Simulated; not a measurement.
**MgS: energy against volume**

MgS (rock salt, Fm-3m, 16.868 Å³/atom at rest, cube axes along x, y and z) under an equal strain ε along all three axes. LDA in a plane-wave DFT program (PAW, default set), 420 eV, 11×11×11 Γ-centred mesh, Fermi-Dirac smearing 0.05 eV; ions are relaxed within the symmetry of each cell.

Here V stands for volume and E for E less E0.

```
volume (Å³/atom)  E less E0 (meV/atom)  pressure (GPa)
----------------  --------------------  --------------
15.395                               ?               ?
15.876                           16.76            5.70
16.120                            9.27            4.13
16.367                            4.05            2.66
16.616                            1.00            1.29
16.868                            0.00            0.00
17.122                            0.98           -1.21
17.379                            3.84           -2.34
17.639                            8.49           -3.40
17.901                           14.86           -4.38
```

Fit E of the 9 rows that show it with the third-order Birch-Murnaghan form, a cubic in V^(-2/3). With u = V^(-2/3) - 0.152, the rows have u = 0.006309, 0.004708, 0.003127, 0.001573, 0.000040, -0.001467, -0.002955, -0.004423, -0.005867. Least squares gives E = 0.004 - 40.5·u + 425910·u² + 223265·u³. Residuals (row less fit): 0.003, -0.007, 0.001, 0.005, -0.003, 0.001, 0.003, -0.006, 0.003; standard error 0.005 (degrees of freedom: 5). Its minimum lies at u = 0.000048, so V0 = (0.152048)^(-3/2) = 16.87. There d²E/du² = 851900 and d³E/du³ = 1340000, so B0 = (4/9) × 16.87^(-7/3) × 851900 × 0.160218 = 83.1 GPa (the last factor turns the table's units into GPa).

Problem. What does the fit predict for E at V = 15.395, and how far is the calculated value from it?

Solution. u = 0.009590, so E = 0.004 - 40.5 × 0.009590 + 425910 × 0.009590² + 223265 × 0.009590³ = 38.983 meV/atom. The calculation gives 38.94 meV/atom, 0.043 meV/atom below the prediction (0.1 % of the range of E in the table). The row lies outside the fitted rows, so this is an extrapolation. The fitted rows scatter only by rounding.

Other structures, which can take over under pressure, weren't tried. Rows are the converged runs of the series near zero and its far end; series whose fitted rows scatter by over a few per cent of the range, as at a crossing or softening among them, aren't shown in this form.
